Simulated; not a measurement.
ZnSe under load (space group P6_3mc), PBEsol with spin-orbit coupling, rigid bands. Condition of this run: biaxial stress xx = yy = -2 GPa (compression positive) (the target of the relaxation). Band gap 1.10 eV, N_c = 7.44e17 cm⁻³ and N_v = 1.87e19 cm⁻³ at 300 K, conductivity masses along z (a = (4.04, 0.00, 0.00) Å; b = (-2.02, 3.50, 0.00) Å; c = (0.00, 0.00, 6.47) Å) of 0.0939 mₑ (electrons) and 0.587 mₑ (holes). Take k_BT = 0.02585 eV.

Task: A film of it is 5 nm thick, with its normal along the direction named. Estimate the confinement energies in an infinite well.

Result: ħ²π²/(2m t²) = 0.376 eV·nm²/(m/mₑ × t²) gives 160 meV for electrons and 25.6 meV for holes, so the gap would widen to about 1.29 eV. Finite barriers and nonparabolic bands lower this, and with several valleys or bands the heaviest mass along the normal sets the lowest level, not this average.

Task: Find the intrinsic carrier density and the intrinsic Fermi level.

Result: n_i = √(N_c N_v) exp(−E_g/2k_BT) = 3.73e18 × exp(−21.27) = 2.1e9 cm⁻³. The level lies (k_BT/2) ln(N_v/N_c) = 42 meV from mid-gap (positive towards the conduction band). Each 0.1 eV added to the gap lowers n_i by a factor of 6.9.

Task: What thermal injection velocity √(2k_BT/πm) limits a ballistic channel along the direction named?

Result: 1.76e7 cm/s for electrons and 7.02e6 cm/s for holes, a ratio of √(m_h/m_e) = 2.50, for dilute carriers.

Rigid bands with the computed gap; masses take one relaxation time for all states.
